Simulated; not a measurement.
This concerns the formation energy of Nb2BS (P6₃/mmc) from the elements. Reaction: S (Fddd) + B (R-3m) + 2 Nb (bcc) → Nb2BS (P6₃/mmc). The sign is products less reactants. The value is per atom of the solid.

Nb2BS (P6₃/mmc), 8 atoms in the cell; this is a cell whose start was taken from, or built on, an entry of a structure database, and that this text hasn't matched to a measured one; spin state with PBE: run without spin, k-point mesh 12×12×4 on the run's own vectors.
```
Nb2BS
1.0
    3.32114     0.00000     0.00000
   -1.66057     2.87619     0.00000
    0.00000     0.00000    11.52212
Nb B S
4 2 2
Direct
  0.33333   0.66667   0.10200
  0.66667   0.33333   0.89800
  0.66667   0.33333   0.60200
  0.33333   0.66667   0.39800
  0.00000   0.00000   0.00000
  0.00000   0.00000   0.50000
  0.33333   0.66667   0.75000
  0.66667   0.33333   0.25000
```

S (Fddd), 32 atoms in the cell, k-point mesh 4×4×4 on the run's own vectors. Conventional cell: a = 10.3211 Å, b = 12.6924 Å, c = 24.3750 Å, α = 90.00°, β = 90.00°, γ = 90.00°.

B (R-3m), 12 atoms in the cell, k-point mesh 8×8×8 on the run's own vectors. Conventional cell: a = b = 4.8609 Å, c = 12.4623 Å, α = β = 90.00°, γ = 120.00°.

Nb (bcc, Im-3m), 1 atom in the cell; spin state with PBE: run without spin, k-point mesh 26×26×26 on the run's own vectors. Conventional cell: a = b = c = 3.267 Å, α = β = γ = 90.00°.

Plane-wave PAW calculations with the program, its default PAW set, cutoff 420 eV, 500 eV for r2SCAN. The structures are at rest with PBE+D3(BJ); other levels are single points on them. Neutral cells; Fermi-Dirac smearing of at most 0.10 eV in the solids, energies taken to zero width. The lattices are those relaxed with PBE+D3(BJ), so at other levels the solids can be strained, which adds to the spread. Larger cells are relaxed from a start prepared with the learned potential CHGNet, on a coarser mesh till forces fall under 0.03 eV/Å, which some starts already meet. A dispersion term (D3(BJ), or D4 for r2SCAN) was computed beside these levels and is taken off wherever the name lacks it. Static lattices, no vibrational contributions. No structure search was made; lower ones may exist. No Hubbard U is applied.

Task: Give the value at the level PBE.

Result: -0.92 eV/atom, for S (Fddd) + B (R-3m) + 2 Nb (bcc) → Nb2BS (P6₃/mmc).

Task: List the value at the remaining levels and say how far they part.

Result: 
```
Level       value (eV/atom)  less PBE
----------  ---------------  --------
PBE+D3(BJ)            -0.98     -0.06
r2SCAN+D4             -1.05     -0.13
```

The levels shown span 0.13 eV/atom, from r2SCAN+D4 (-1.05) to PBE (-0.92).
